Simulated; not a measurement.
AgCl, response to strain

The reference is AgCl in the rock salt structure (space group Fm-3m, No. 225).

```xyz
2
Lattice="0.0000 2.8057 2.8057 2.8057 0.0000 2.8057 2.8057 2.8057 0.0000" Properties=species:S:1:pos:R:3 pbc="T T T"
Ag     0.0000     0.0000     0.0000
Cl     2.8057     2.8057     2.8057
```

Cartesian axes are those of the cell as printed.

Strains are applied to the cell and any free atomic positions relax.

Calculations: PBE (PAW; 420 eV plane waves; no spin-orbit coupling).

Notes on the quantities. pressure: mean of the normal stresses, compression positive.

| change | band gap | smallest direct gap | pressure | volume per atom |
|---|---|---|---|---|
| base | 0.92 eV | 2.88 eV | 0.00 GPa | 22.09 Å³ |
| uniaxial strain ε_zz = −3.00 % | 0.83 eV | 2.98 eV | 1.47 GPa | 21.42 Å³ |
| uniaxial strain ε_zz = −2.50 % | 0.84 eV | 2.96 eV | 1.19 GPa | 21.54 Å³ |
| uniaxial strain ε_zz = −2.00 % | 0.86 eV | 2.94 eV | 0.93 GPa | 21.65 Å³ |
| uniaxial strain ε_zz = −1.50 % | 0.87 eV | 2.93 eV | 0.68 GPa | 21.76 Å³ |
| uniaxial strain ε_zz = −1.00 % | 0.89 eV | 2.91 eV | 0.44 GPa | 21.87 Å³ |
| uniaxial strain ε_zz = +0.50 % | 0.91 eV | 2.87 eV | -0.20 GPa | 22.20 Å³ |
| uniaxial strain ε_zz = +1.00 % | 0.90 eV | 2.86 eV | -0.40 GPa | 22.31 Å³ |
| uniaxial strain ε_zz = +1.50 % | 0.89 eV | 2.85 eV | -0.58 GPa | 22.42 Å³ |
| uniaxial strain ε_zz = +2.00 % | 0.88 eV | 2.84 eV | -0.76 GPa | 22.53 Å³ |

No phonon test of stability was made.
